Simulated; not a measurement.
Start of a relaxation of MgI2 on MgI2 on MgI2 on MgI2 (MgI2 octahedral (1T); facing atoms over hollows or bridges):

```xyz
12
Lattice="4.1333 0.0000 0.0000 -2.0667 3.5795 0.0000 0.0000 0.0000 40.9000" Properties=species:S:1:pos:R:3 pbc="T T T"
I      2.0667     1.1932     9.0000
Mg     0.0000     0.0000    10.7000
I      0.0000     2.3864    12.4000
I      2.0667     1.1932    15.5000
Mg     0.0000     0.0000    17.2000
I      0.0000     2.3864    18.9000
I      2.0667     1.1932    22.0000
Mg     0.0000     0.0000    23.7000
I      0.0000     2.3864    25.4000
I      2.0667     1.1932    28.5000
Mg     0.0000     0.0000    30.2000
I      0.0000     2.3864    31.9000
```

Method: PBE+D3(BJ) (plane waves to 420 eV, PAW). Spin–orbit coupling is left out. Its k-point mesh 9×9×1, Fermi–Dirac width 0.01 eV. A dipole correction is on.

Held fixed: the whole cell; free forces relaxed under 0.012 eV/Å.

Q: What does it relax into, and how much energy is released?

A: The energy falls by 0.115 eV, and the end has space group P-3m1, which the start had and the run cannot lower; the largest move of an atom within the cell is 0.529 Å (I10).

```xyz
12
Lattice="4.1333 0.0000 0.0000 -2.0667 3.5795 0.0000 0.0000 0.0000 40.9000" Properties=species:S:1:pos:R:3 pbc="T T T"
I      2.0667     1.1932     8.5151
Mg     0.0000     0.0000    10.1948
I      0.0000     2.3864    11.8707
I      2.0667     1.1932    15.3578
Mg     0.0000     0.0000    17.0322
I      0.0000     2.3864    18.7068
I      2.0667     1.1932    22.1932
Mg     0.0000     0.0000    23.8677
I      0.0000     2.3864    25.5422
I      2.0667     1.1932    29.0293
Mg     0.0000     0.0000    30.7052
I      0.0000     2.3864    32.3849
```
